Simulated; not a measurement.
Start of a relaxation of Ru (hexagonal close-packed start, 16-atom cell) (held in this type by symmetry, stable or not):

```xyz
16
Lattice="0.0000 -4.6901 -4.2681 0.0000 4.6901 -4.2681 5.4157 0.0000 4.2681" Properties=species:S:1:pos:R:3 pbc="T T T"
Ru     1.3539    -0.7817    -3.2011
Ru     5.4157     1.5634     1.0670
Ru     5.4157    -3.1267     1.0670
Ru     4.0617    -0.7817     1.0670
Ru     2.7078     1.5634    -3.2011
Ru     2.7078    -3.1267    -3.2011
Ru     1.3539     3.9084    -3.2011
Ru     4.0617    -0.7817    -3.2011
Ru     2.7078    -1.5634    -1.0670
Ru     1.3539     0.7817    -1.0670
Ru     1.3539     0.7817    -5.3351
Ru     0.0000     3.1267    -5.3351
Ru     4.0617     0.7817    -1.0670
Ru     4.0617    -3.9084    -1.0670
Ru     2.7078     3.1267    -1.0670
Ru     0.0000    -1.5634    -5.3351
```

All values below come from PBE (plane waves to 420 eV, PAW). No spin–orbit coupling; the runs are not spin-polarised. Its k-point mesh 6×6×6, Fermi–Dirac width 0.05 eV.

Held fixed: nothing of the cell; free forces relaxed under 0.03 eV/Å.

Problem. What does it relax into, and how much energy is released?

Solution. The energy falls by 0.055 eV, and the end has space group P6_3/mmc, which the start had and the run cannot lower.

```xyz
16
Lattice="0.0000 -4.7155 -4.2924 0.0000 4.7155 -4.2924 5.4417 0.0000 4.2924" Properties=species:S:1:pos:R:3 pbc="T T T"
Ru     1.3604    -0.7857    -3.2193
Ru     5.4417     1.5720     1.0731
Ru     5.4417    -3.1435     1.0731
Ru     4.0813    -0.7857     1.0731
Ru     2.7209     1.5720    -3.2193
Ru     2.7209    -3.1435    -3.2193
Ru     1.3604     3.9297    -3.2193
Ru     4.0813    -0.7857    -3.2193
Ru     2.7209    -1.5720    -1.0731
Ru     1.3604     0.7857    -1.0731
Ru     1.3604     0.7857    -5.3655
Ru     0.0000     3.1435    -5.3655
Ru     4.0813     0.7857    -1.0731
Ru     4.0813    -3.9297    -1.0731
Ru     2.7209     3.1435    -1.0731
Ru     0.0000    -1.5720    -5.3655
```
